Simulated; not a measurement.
Take MgTe in the wurtzite structure (space group P6_3mc, No. 186; a = 4.509 Å, c = 7.338 Å) as the base. Axes: x lies along a and z along c of the hexagonal cell.

Computed with plane-wave PAW DFT at the LDA level (unnamed code 420 eV), no spin-orbit coupling.

For the base:

```
Quantity                         Value
-----------------------------  -------
Shortest interatomic distance  2.757 Å
```

Now apply this change: uniaxial strain ε_xx = −1.20 %, all other strain components held at zero; the atoms relax in the strained cell.

### Question
Estimate the effect on the energy relative to the base.

### Answer
The energy grows by 0.8 meV/atom.

### Question
Predict the new largest internal atomic displacement.

### Answer
The largest internal atomic displacement is 0.020 Å.

### Question
Estimate the effect on the stress.

### Answer
The stress (xx, yy, zz, yz, xz, xy; compression positive) is (0.68, 0.41, 0.35, 0.00, 0.00, 0.00) GPa.

### Question
What does the calculation give for the shortest interatomic distance after the change?

### Answer
The shortest interatomic distance drops by 0.013 Å, from 2.757 Å to 2.744 Å.

Whether these cells are dynamically stable was not tested.
